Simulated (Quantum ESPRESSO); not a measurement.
**Input and output of a self-consistent single point for a (100) slab of GeS (cut from a parent of space group no. 62; 8 atoms in the cell) (Quantum ESPRESSO)**

Method: PBE, PSlibrary ultrasoft (PBE) pseudopotentials (plane waves; Quantum ESPRESSO).

The input file:

```fortran
&CONTROL
 calculation = 'scf'
 prefix = 'GeS'
 outdir = './work'
 pseudo_dir = './'
 tprnfor = .true.
 tstress = .true.
/
&SYSTEM
 ibrav = 0
 nat = 8
 ntyp = 2
 ecutwfc = 45
 ecutrho = 270
 occupations = 'smearing'
 smearing = 'fd'
 degauss = 0.0073499
/
&ELECTRONS
 conv_thr = 1e-10
 mixing_beta = 0.3
 mixing_mode = 'local-TF'
/
ATOMIC_SPECIES
Ge    72.6300  Ge.pbe-n-rrkjus_psl.1.0.0.UPF
S     32.0600  S.pbe-n-rrkjus_psl.1.0.0.UPF
CELL_PARAMETERS {angstrom}
   3.60314000     0.00000000     0.00000000
   0.00000000     4.52313000     0.00000000
   0.00000000     0.00000000    18.72870000
ATOMIC_POSITIONS {crystal}
Ge    0.26507200    0.36581300    0.57520200
Ge    0.75257400    0.63398100    0.71272900
Ge    0.74649600    0.87853900    0.43423100
Ge    0.23902600    0.13088800    0.28190100
S     0.24547900    0.50177200    0.44224600
S     0.75448500    0.48924500    0.26502700
S     0.75567600    0.01602200    0.55386300
S     0.24119300    0.98374100    0.73479500
K_POINTS {automatic}
4 3 1  0 0 0
```

Output (repeated stretches shortened):

```
     G-vector sticks info
     --------------------
     sticks:   dense  smooth     PW     G-vecs:    dense   smooth      PW
     Sum        1251     837    241               154403    83967   13169

     bravais-lattice index     =            0
     lattice parameter (alat)  =       6.8089  a.u.
     unit-cell volume          =    2059.7971 (a.u.)^3
     number of atoms/cell      =            8
     number of atomic types    =            2
     number of electrons       =        40.00
     number of Kohn-Sham states=           24
     kinetic-energy cutoff     =      45.0000  Ry
     charge density cutoff     =     270.0000  Ry
     scf convergence threshold =      1.0E-10
     mixing beta               =       0.3000
     number of iterations used =            8  local-TF  mixing
     Exchange-correlation= PBE
                           (   1   4   3   4   0   0   0)

     crystal axes: (cart. coord. in units of alat)
               a(1) = (   1.000000   0.000000   0.000000 )
               a(2) = (   0.000000   1.255330   0.000000 )
               a(3) = (   0.000000   0.000000   5.197883 )

     reciprocal axes: (cart. coord. in units 2 pi/alat)
               b(1) = (  1.000000  0.000000  0.000000 )
               b(2) = (  0.000000  0.796603  0.000000 )
               b(3) = (  0.000000  0.000000  0.192386 )

     ./Ge.pbe-n-rrkjus_psl.1.0.0.UPF
     Pseudo is Ultrasoft + core correction, Zval =  4.0
     Using radial grid of 1207 points,  4 beta functions with:
     Q(r) pseudized with 0 coefficients

     ./S.pbe-n-rrkjus_psl.1.0.0.UPF
     Pseudo is Ultrasoft + core correction, Zval =  6.0
     Using radial grid of 1151 points,  6 beta functions with:
     Q(r) pseudized with 0 coefficients

     atomic species   valence    mass     pseudopotential
     Ge                4.00    72.63000     Ge( 1.00)
     S                 6.00    32.06000     S ( 1.00)

     No symmetry found

   Cartesian axes

     site n.     atom                  positions (alat units)
         1        Ge     tau(   1) = (   0.2650720   0.4592161   2.9898327  )
         2        Ge     tau(   2) = (   0.7525740   0.7958554   3.7046819  )
         3        Ge     tau(   3) = (   0.7464960   1.1028564   2.2570819  )
         4        Ge     tau(   4) = (   0.2390260   0.1643076   1.4652884  )
         5        S      tau(   5) = (   0.2454790   0.6298895   2.2987429  )
         6        S      tau(   6) = (   0.7544850   0.6141640   1.3775793  )
         7        S      tau(   7) = (   0.7556760   0.0201129   2.8789150  )
         8        S      tau(   8) = (   0.2411930   1.2349197   3.8193784  )

     number of k points=     7  Fermi-Dirac smearing, width (Ry)=  0.0073
                       cart. coord. in units 2pi/alat
        k(    1) = (   0.0000000   0.0000000   0.0000000), wk =   0.1666667
        k(    2) = (   0.0000000   0.2655344   0.0000000), wk =   0.3333333
        k(    3) = (   0.2500000   0.0000000   0.0000000), wk =   0.3333333
        k(    4) = (   0.2500000   0.2655344   0.0000000), wk =   0.3333333
        k(    5) = (  -0.5000000   0.0000000   0.0000000), wk =   0.1666667
        k(    6) = (  -0.5000000   0.2655344   0.0000000), wk =   0.3333333
        k(    7) = (  -0.2500000   0.2655344   0.0000000), wk =   0.3333333

     Dense  grid:   154403 G-vectors     FFT dimensions: (  36,  45, 192)

     Smooth grid:    83967 G-vectors     FFT dimensions: (  30,  40, 160)

     Initial potential from superposition of free atoms

     starting charge      39.9969, renormalised to      40.0000

     negative rho (up, down):  2.930E-07 0.000E+00

     Self-consistent Calculation

     iteration #  1     ecut=    45.00 Ry     beta= 0.30
     Davidson diagonalization with overlap
     ethr =  1.00E-02,  avg # of iterations =  2.4

     total energy              =    -130.94079937 Ry
     estimated scf accuracy    <       0.44993117 Ry

     iteration #  2     ecut=    45.00 Ry     beta= 0.30
     Davidson diagonalization with overlap
     ethr =  1.12E-03,  avg # of iterations =  2.0

     total energy              =    -130.87773869 Ry
     estimated scf accuracy    <       0.23730159 Ry

     iteration #  3     ecut=    45.00 Ry     beta= 0.30
     Davidson diagonalization with overlap
     ethr =  5.93E-04,  avg # of iterations =  2.3

     total energy              =    -130.93420459 Ry
     estimated scf accuracy    <       0.01356359 Ry

   [... 16 blocks of this kind left out ...]

     iteration # 20     ecut=    45.00 Ry     beta= 0.30
     Davidson diagonalization with overlap
     ethr =  8.48E-13,  avg # of iterations =  3.1

     negative rho (up, down):  8.914E-08 0.000E+00

     total energy              =    -130.93494697 Ry
     estimated scf accuracy    <          2.5E-10 Ry

     iteration # 21     ecut=    45.00 Ry     beta= 0.30
     Davidson diagonalization with overlap
     ethr =  6.27E-13,  avg # of iterations =  2.0

     negative rho (up, down):  9.894E-08 0.000E+00

     End of self-consistent calculation

          k = 0.0000 0.0000 0.0000 ( 10535 PWs)   bands (ev):

   -13.8046 -12.1780 -11.9378 -11.5660  -7.5189  -5.5830  -5.1297  -4.6319
    -3.9869  -3.2609  -2.4907  -1.9279  -1.4730  -1.3389  -1.1697  -1.1085
    -0.9733  -0.6096  -0.4270   0.1863   2.4572   2.6744   3.2166   3.7335

          k = 0.0000 0.2655 0.0000 ( 10510 PWs)   bands (ev):

   -13.4190 -12.2912 -11.8590 -11.4304  -7.9377  -6.8574  -6.1501  -5.8758
    -3.2725  -2.2415  -2.1346  -1.2959  -1.1515  -1.0270  -0.9220  -0.7498
    -0.4807   0.1294   0.4260   0.7809   1.9174   2.3475   2.9254   3.4028

   [... 5 blocks of this kind left out ...]

     the Fermi energy is     1.1344 ev

!    total energy              =    -130.93494697 Ry
     estimated scf accuracy    <          7.2E-11 Ry
     smearing contrib. (-TS)   =      -0.00068630 Ry
     internal energy E=F+TS    =    -130.93426067 Ry

     The total energy is F=E-TS. E is the sum of the following terms:
     one-electron contribution =    -346.23726433 Ry
     hartree contribution      =     184.58621253 Ry
     xc contribution           =     -46.13606147 Ry
     ewald contribution        =      76.85285260 Ry

     convergence has been achieved in  21 iterations

     negative rho (up, down):  9.894E-08 0.000E+00

     Forces acting on atoms (cartesian axes, Ry/au):

     atom    1 type  1   force =    -0.00651072    0.00622913   -0.01748027
     atom    2 type  1   force =    -0.00284365    0.04246018    0.00070155
     atom    3 type  1   force =    -0.00013355   -0.01710928   -0.05055317
     atom    4 type  1   force =     0.00272218    0.04658077    0.00191644
     atom    5 type  2   force =     0.00323665    0.01204097    0.02559049
     atom    6 type  2   force =    -0.00333220   -0.04281894    0.00149413
     atom    7 type  2   force =     0.00331040   -0.01113292    0.04406051
     atom    8 type  2   force =     0.00355089   -0.03624990   -0.00572968

     Total force =     0.115413     Total SCF correction =     0.000010

     negative rho (up, down):  9.894E-08 0.000E+00
          total   stress  (Ry/bohr**3)                   (kbar)     P=      -13.55
  -0.00011089  -0.00000684  -0.00000121          -16.31       -1.01       -0.18
  -0.00000684  -0.00018027   0.00001231           -1.01      -26.52        1.81
  -0.00000121   0.00001231   0.00001481           -0.18        1.81        2.18

   JOB DONE.
```

The run converged in 21 iterations.

The starting cell comes from a database of computed structures (which also holds hypothetical and non-ambient phases and stackings), without a prior relaxation at this level. The slab is cut from that crystal through its covalently bonded layers, not at the natural cleavage between them: one whole layer lies in the middle, and each face is a half layer with broken Ge–S bonds. The faces are unrelaxed. Its atoms were displaced at random. Spin polarisation is off, though cut faces can carry moments; a gap of a slab can lie between surface states. Forces in this geometry exceed 1 eV/Å.

Cost on one core of a shared machine: roughly 2 min.
